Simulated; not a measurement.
# A computed series for InP: response to strain

The parent structure is InP in the zinc blende structure (space group F-43m, No. 216; a = 5.827 Å). Axes: x, y, z lie along the cube axes.

Strains are applied to the cell and any free atomic positions relax; under biaxial strain the out-of-plane vector relaxes too.

Level of theory: LDA, PAW, cutoff 420 eV, spin-orbit coupling left out.

Candidates:
(a) biaxial strain −0.42 %, plane normal [111], relaxed out of plane
(b) biaxial strain −2.08 %, plane normal [111], relaxed out of plane
(c) biaxial strain −1.67 %, plane normal [111], relaxed out of plane
(d) biaxial strain +1.25 %, plane normal [111], relaxed out of plane
(e) biaxial strain −0.83 %, plane normal [111], relaxed out of plane

Q: Order them by out-of-plane strain, lowest first.

A: (d) biaxial strain +1.25 %, plane normal [111], relaxed out of plane (-0.76 %), (a) biaxial strain −0.42 %, plane normal [111], relaxed out of plane (+0.26 %), (e) biaxial strain −0.83 %, plane normal [111], relaxed out of plane (+0.52 %), (c) biaxial strain −1.67 %, plane normal [111], relaxed out of plane (+1.06 %), (b) biaxial strain −2.08 %, plane normal [111], relaxed out of plane (+1.33 %)

No phonon test of stability was made.
